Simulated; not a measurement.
Report: rocksalt MgO (Fm-3m), hydrostatic pressure

Cell and atoms are relaxed with r2SCAN to each stress (compression positive); bands and masses by r2SCAN, rigid bands (plane waves, PAW, scalar-relativistic).

```yaml
crystal:
  lattice:
    - [0.00000, 2.10220, 2.10220]
    - [2.10220, 0.00000, 2.10220]
    - [2.10220, 2.10220, 0.00000]
  atoms:
    - { symbol: Mg, position: [0.00000, 0.00000, 0.00000] }
    - { symbol: O, position: [0.50000, 0.50000, 0.50000] }
```

```tsv
stress (GPa)	ln(V/V₀) (%)	gap (eV)	mean mₑ*
-2.00	1.24	5.559	0.37
0	0	5.686	0.37
2.00	-1.17	5.805	0.38
5.00	-2.83	5.978	0.38
10.00	-5.37	6.250	0.39
```

 Masses are conductivity masses at 300 K in electron masses, harmonic means over x, y and z.

**Question.** Estimate the bulk modulus from the two loads next to zero.

**Answer.** B ≈ −Δp/Δln V = 4.00 GPa/2.41 % = 166 GPa (r2SCAN), a mean over this interval.

**Question.** How fast does the gap move on either side of zero load?

**Answer.** Under tension, (5.559 − 5.686) eV over -2.00 GPa = 63 meV/GPa, or about -10 eV per unit ln V; under compression, (5.805 − 5.686) eV over 2.00 GPa = 59 meV/GPa, or about -10 eV per unit ln V. The two slopes part by 4 meV/GPa; gaps are resolved to about 0.01 eV, which allows 10 meV/GPa, so these rows don't tell them apart.

Masses are those of dilute carriers in rigid bands with one relaxation time, without polarons. Third decimals of gaps are kept for the arithmetic. Spin-orbit coupling is left out. Every relaxation keeps the rocksalt phase (space group Fm-3m under this load), so a transition, a distortion that breaks the symmetry or fracture can't show.
